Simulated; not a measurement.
ZnSiP2: stress against strain

ZnSiP2 (chalcopyrite, I-42d, 19.341 Å³/atom and stress up to 0.01 GPa in the relaxed cell, c along z) under an equal strain ε in the (001) plane with the normal axis free, as in a coherent film. PBE in a plane-wave DFT program (PAW, default set), 420 eV, 9×9×9 Γ-centred mesh, Fermi-Dirac smearing 0.05 eV; ions are relaxed, or left where forces stay under 0.02 eV/Å, within the symmetry of each cell. Stress is positive for a compressed cell.

Here s stands for strain and y for stress xx.

```csv
strain (%),stress xx (GPa)
-3.00,?
-1.50,2.15
-0.75,1.04
0.00,0.00
0.75,-0.98
1.50,-1.91
```

Task: Using a straight line, estimate the missing y at s = -3.00 from the other rows, showing the fit.

Result: Means: s 0, y 0.060. About the means, the sum of products is -7.6050 and the sum of squares of s is 5.6250; the slope is their ratio. Least squares gives y = 0.060 - 1.3520·s. Residuals (row less fit): 0.062, -0.034, -0.060, -0.026, 0.058; standard error 0.065 (degrees of freedom: 3). The slope gives the biaxial elastic modulus of this plane = 135 ± 3 GPa (± standard error of the fit, which holds the terms cut off). At the withheld row, y = 0.060 - 1.3520 × (-3.00) = 4.116 GPa. The calculation gives 4.54 GPa, 0.424 GPa above the prediction (6.6 % of the range of y in the table). The row lies outside the fitted rows, so this is an extrapolation. From the scatter of the fitted rows alone, a prediction at this place has a standard error of 0.109 GPa, so the miss is 3.9 times that.

A polynomial of degree 2 through the 8 other runs of the series gives 4.52 there, so most of the miss is curvature that the fit leaves out. Rows are the converged runs of the series near zero and its far end; series whose fitted rows scatter by over a few per cent of the range, as at a crossing or softening among them, aren't shown in this form, nor equations of state whose B0' disagrees with the runs' pressures. Most that stay on the fit to the last digits aren't either.
